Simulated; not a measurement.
Subject: the formation energy of HfO2 (fluorite, Fm-3m) from the elements. Reaction: Hf (hcp) + O2 (gas) → HfO2 (fluorite). Negative: the products are lower in energy. The value is per atom of the solid.

HfO2 (fluorite, Fm-3m), 3 atoms in the cell, k-point mesh 12×12×12 on the run's own vectors.
Space group Fm-3m (No. 225); a = b = c = 5.098 Å, α = β = γ = 90.00°

```
atom  site  symmetry       x       y       z
----  ----  --------  ------  ------  ------
Hf      4a      m-3m  0.0000  0.0000  0.0000
O       8c      -43m  0.2500  0.2500  0.2500
```
(The calculation used a cell of 3 atoms; values per cell refer to that cell.)

Hf (hcp, P6₃/mmc), 2 atoms in the cell, k-point mesh 24×24×12 on the run's own vectors. Conventional cell: a = 3.204 Å, b = 3.204 Å, c = 5.072 Å, α = 90.00°, β = 90.00°, γ = 120.00°.

An isolated O2 molecule (triplet) in a box of 11 × 11 × 13 Å.

All numbers come from an electronic-structure code, plane waves with PAW, the program's default PAW set, cutoff 420 eV, 500 eV for r2SCAN. The structures are at rest with PBE; other levels are single points on them. HSE06 runs on coarser k-point meshes, mended by the PBE difference between the two meshes. Some cells are metallic or hold partly filled levels, where a hybrid on a coarse mesh is less sure. Neutral cells; Fermi-Dirac smearing of at most 0.10 eV in the solids, energies taken to zero width. The lattices are those relaxed with PBE, so at other levels the solids can be strained, which adds to the spread. A dispersion term (D3(BJ), or D4 for r2SCAN) was computed beside these levels and is taken off wherever the name lacks it. Nuclei at rest; no vibrational terms. Spin-orbit coupling is left out.

**Question.** What value does r2SCAN give?

**Answer.** -3.72 eV/atom, for Hf (hcp) + O2 (gas) → HfO2 (fluorite).

**Question.** What do the other levels give, and how wide is the spread?

**Answer.** 
```
Method  value (eV/atom)  less r2SCAN
------  ---------------  -----------
HSE06             -3.57         0.15
```

The levels span 0.15 eV/atom, from r2SCAN (-3.72) to HSE06 (-3.57).
